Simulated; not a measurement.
**Effect of Se → Br on ZrGeSe**

Consider ZrGeSe (space group P4/nmm, No. 129; a = 3.6827 Å, c = 8.2580 Å).

Modification: Br takes the place of Se on all its sites; the structure is relaxed again.

Calculations: plane-wave PAW DFT at the PBEsol level (unnamed code 420 eV), scalar-relativistic without spin-orbit coupling. Γ-centred 13×13×5 mesh, Fermi–Dirac width 0.05 eV, for the changed cell.

```json
{
  "volume_per_atom": "21.31 Å³ (base 18.67 Å³)",
  "density": "6.33 g/cm³ (base 7.20 g/cm³)",
  "lattice_parameter_a": "361.3 pm (base 368.3 pm)",
  "c/a ratio": "2.712 (base 2.242)",
  "space_group": "P4/nmm (No. 129) (base P4/nmm (No. 129))",
  "band_gap": "zero (base zero)"
}
```

Cost of the whole job for the changed cell (relaxation, final SCF and bands): very roughly 6 core-minutes.

Whether these cells are dynamically stable was not tested. As relaxed here, ZrGeBr is a hypothetical phase, not in the database extracts checked. All final runs are without spin polarisation. ZrGeBr changed shape or symmetry markedly on relaxing and may have left the parent's structure type. ZrGeBr has a higher density of states at the Fermi level than ZrGeSe (0.55 against 0.15 states/eV/atom). ZrGeSe is a semimetal of the ZrSiS family: its filled and empty bands overlap by about 0.58 eV here.
